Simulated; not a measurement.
Y on the 1x1 (100) surface of rock-salt TaC (cut with top plane C + Ta), one in a 2x2 cell, energies for each (40.1 Å²). Energies are against an atom of hcp Y, without zero-point or thermal terms; each row is named by its start.

Calculation: PBE (plane waves to 420 eV, PAW).

Set-up: 33 atoms, 6.8 Å thick at the start under the adsorbate (thin: gaps and levels are the slab's own); mesh 5x5x1; 0.1 eV smearing; dipole correction on; 16 atoms held, the rest relaxed; each run with such symmetry as its start has; no spin, no spin-orbit, no U, no dispersion correction.

A negative adsorption energy means that the adsorbate is more stable on the surface than in its reference. Heights count from the host atoms within 0.3 Å of the top one.

```tsv
starting site	E_ads (eV)	height (Å)	nearest host atom (Å)	bonded to	Δ work function (eV)	lateral drift (Å)
top C	0.96	2.32	C 2.26	C + 5 Ta	-1.06	0.0
top Ta	2.43	2.62	Ta 2.79	5 Ta	-0.27	0.0
hollow C-C-Ta-Ta	1.08	2.18	C 2.56	2 C + 6 Ta	-0.82	0.0
bridge C-Ta (span 2.2 Å)	0.96	2.32	C 2.26	C + 5 Ta	-1.06	1.1
```
